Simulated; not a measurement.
A user runs the unnamed code on a (110) slab of CdO (cut from a parent of space group no. 225; 24 atoms in the cell) and asks whether the run is sound. The aim is a self-consistent single point with DFT, PBE, plane waves, PAW files.

Cell that was meant: a = 4.8013 Å, b = 6.7901 Å, c = 24.3474 Å, α = 90.00°, β = 90.00°, γ = 90.00°.

Part of the input:

Unnamed-code input:
```yaml
  xc: pbe
  pseudopotentials: { paw: { folder: ./paw }, kind: paw }
scf:
  occupations: { method: fermi_dirac, width: 0.1 Ry }
output:
  forces: true
  eigenvalues: true
```

Output (repeated stretches shortened):

```
WARN basis.ecutwfc = 420 eV, the default
WARN dft: RAYON_NUM_THREADS=1 ignored (pool sized by the plan → 1); use --threads N
   [... lines left out ...]
Bands: 392, of which v1, the nominal top of the filled ones, is band 156 counted from 1 (155 counted from 0)
Symmetry: 16 space group operations
Space group: Pmmn (ITA 59), of the structure as read, at distance tolerance 9.3e-5 Å
k-points: 9 of 20
Initial density: superposition of atomic densities (neutral atoms: chi_scale 0, normalization atom)
Initial wavefunctions: pseudopotential atomic-orbital guess
Eigensolver: davidson
Functional: x = pbe(κ = 0.804, μ = 0.2195149727645171), c = pbe(β = 0.06672455060314922)
SCF iter   1: F=—  HF=-105892.044230 eV  |F-HF|=—  |Δ(HF+E_count)|=         —  Δρ=9.35e-2  dr2=8.78e1  ethr=3.10e-3  ⟨swp⟩=13.9  Hψ=20642  notcnv=0
all-band conjugate gradients solve this SCF's bands
preconditioner: auto → LDOS
SCF iter   2: F=—  HF=-105876.329614 eV  |F-HF|=—  |Δ(HF+E_count)|=    1.57e1  Δρ=5.63e-2  dr2=1.87e1  ethr=3.10e-3  ⟨swp⟩=2.0  Hψ=7155  notcnv=0
   [... lines left out ...]
SCF iter   7: F=—  HF=-105872.211078 eV  |F-HF|=—  |Δ(HF+E_count)|=   1.11e-4  Δρ=3.15e-5  dr2=1.42e-5  ethr=4.89e-8  ⟨swp⟩=2.9  Hψ=5171  notcnv=0
SCF iter   8: F=—  HF=-105872.211834 eV  |F-HF|=—  |Δ(HF+E_count)|=   7.56e-4  Δρ=1.10e-5  dr2=1.40e-6  ethr=4.55e-9  ⟨swp⟩=3.8  Hψ=7291  notcnv=0
SCF iter   9: F=-105872.211834 eV  HF=-105872.211834 eV  |F-HF|=5.67e-8  |Δ(HF+E_count)|=   7.21e-8  Δρ=3.72e-6  dr2=9.20e-8  ethr=3.21e-11  ⟨swp⟩=8.2  Hψ=21018  notcnv=0
SCF 1 converged in 9 iterations: F = -105872.211834 eV  dr2 = 9.20e-8
the last check of whether an eigenvalue changes by more than its tolerance under the output density was not made (no_room)
Free energy (F): -105872.211834 eV
Internal energy: -105825.719048 eV  (E = F + TS)
E sigma→0 (E₀):  -105848.965441 eV
Entropy (-TS):   -46.492786 eV (-1937.199 meV/atom)
Fermi energy:    2.119842 eV
--- Forces (eV/Å), atoms counted from 1 ---
  atom   1  Cd     0.00000000     0.00000000    -0.81434686
  atom   2  Cd    -0.00000000     0.00000000    -0.97095871
  atom   3  Cd    -0.00000000     0.00000000    -0.97095871
  atom   4  Cd     0.00000000     0.00000000    -0.81434686
  atom   5  Cd     0.00000000     0.00000000     0.02295535
   [... lines left out ...]
  atom  24  O     -0.00000000    -0.00000000    -0.11208911
--- Stress (GPa, compression-positive) ---
        2.485875      -0.000000      -0.000000
       -0.000000       3.457669      -0.000000
       -0.000000      -0.000000       3.138408
  P = ⅓ Tr σ = 3.0273 GPa (30.273 kbar)
  The stress holds the Pulay correction. Without it, at fixed plane waves, as pw.x and ABINIT print it: P = 2.9043 GPa
```

Task: Can these results be used? Check the input.

Result: The run is not sound. The fault is a smearing width that is far too large. A width of many tenths of an electronvolt moves electrons far across the Fermi level or the gap, and the free energy and its derivatives carry a large smearing term. To fix it, use a width small against the gap or band features. The run converged in 9 iterations without an error; against the sound input the free energy falls by 794 meV/atom and the largest force goes from 0.825 to 0.971 eV/Å.

The sound input it was made from differs as follows (other fixes are possible):
```diff
-  occupations: { method: fermi_dirac, width: 0.1 Ry }
+  occupations: { method: fermi_dirac, width: 0.0073 Ry }
```

With that input, the run converged in 10 iterations: free energy E − TS (on the zero of these files) -105853.1489 eV; Fermi level (on the code's own zero) 2.05 eV; pressure averaged over the cell with its vacuum -2.03 GPa; largest force (vector length) 0.825 eV/Å (DFT, PBE, plane waves, PAW files).

On the sound input: the starting cell comes from a database of computed structures (which also holds hypothetical and non-ambient phases and stackings), without a prior relaxation at this level. The slab is cut from that crystal, and its faces are unrelaxed. Its lattice was rescaled in the plane by a random factor within 2.5 % of one. Spin polarisation is off, though cut faces can carry moments; the slab shows no gap.
